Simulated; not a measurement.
Here is the system:

```
Si3N4
1.0
    7.62465     0.00000     0.00000
   -3.81232     6.76360     0.00000
    0.00000     0.00000     2.91047
Si N
6 8
Cartesian
 -1.39314   5.57814   2.18286
  5.20546   1.18546   0.72762
  2.20612   1.54898   0.72762
  1.60620   5.21462   2.18286
 -0.21800   2.78180   2.18286
  4.03032   3.98179   0.72762
  0.00073   4.52297   2.18286
  3.81159   2.24062   0.72762
  4.84737   4.50064   2.18286
 -1.03505   2.26296   0.72762
 -1.43271   6.55773   0.72762
  5.24503   0.20587   2.18286
  1.36590   2.02744   2.18286
  2.44643   4.73615   0.72762
```

No spin polarisation.

The values are results of PBEsol (PAW, no spin-orbit coupling), not measurements. Γ-centred 4×4×9 mesh, Fermi–Dirac width 0.05 eV.

Problem. What is the computed gap character?

Solution. Indirect, Γ–Z (33 % along) → Γ.

Problem. What is the computed space group?

Solution. P2_1/m (No. 11).

Problem. Estimate the smallest direct gap.

Solution. 4.41 eV.

The cells carry an imposed strain or load. Stability against distortions was not tested. The cell was made from Si₃N₄ (space group P6_3/m, No. 176) by this change: uniaxial strain ε_yy = +2.43 %.
